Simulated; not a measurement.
# A computed series for TiC: response to strain

Consider TiC in the rock salt structure (space group Fm-3m, No. 225; a = 4.3331 Å; relaxed with 0.1 eV smearing). Axes: x, y, z lie along the cube axes.

Strains are applied to the cell and any free atomic positions relax; under biaxial strain the out-of-plane vector relaxes too.

Calculations: PBE, spin-orbit coupling left out.

| variant | shortest interatomic distance | ratio −ε⊥/ε∥ |
|---|---|---|
| base | 2.167 Å | – |
| biaxial strain −2.50 %, plane normal [001], relaxed out of plane | … | 0.50 |
| biaxial strain −2.00 %, plane normal [001], relaxed out of plane | 2.123 Å | 0.50 |
| biaxial strain −1.50 %, plane normal [001], relaxed out of plane | 2.134 Å | 0.49 |
| biaxial strain −0.50 %, plane normal [001], relaxed out of plane | 2.156 Å | – |
| biaxial strain +0.50 %, plane normal [001], relaxed out of plane | 2.161 Å | – |
| biaxial strain +1.00 %, plane normal [001], relaxed out of plane | 2.157 Å | 0.46 |
| biaxial strain +1.50 %, plane normal [001], relaxed out of plane | 2.152 Å | 0.46 |
| biaxial strain +2.00 %, plane normal [001], relaxed out of plane | 2.147 Å | 0.45 |
| biaxial strain +2.50 %, plane normal [001], relaxed out of plane | 2.142 Å | 0.45 |

**Question.** What belongs in the blanks?

**Answer.** 
- biaxial strain −2.50 %, plane normal [001], relaxed out of plane, shortest interatomic distance: 2.112 Å

No phonon test of stability was made. All final runs are without spin polarisation.
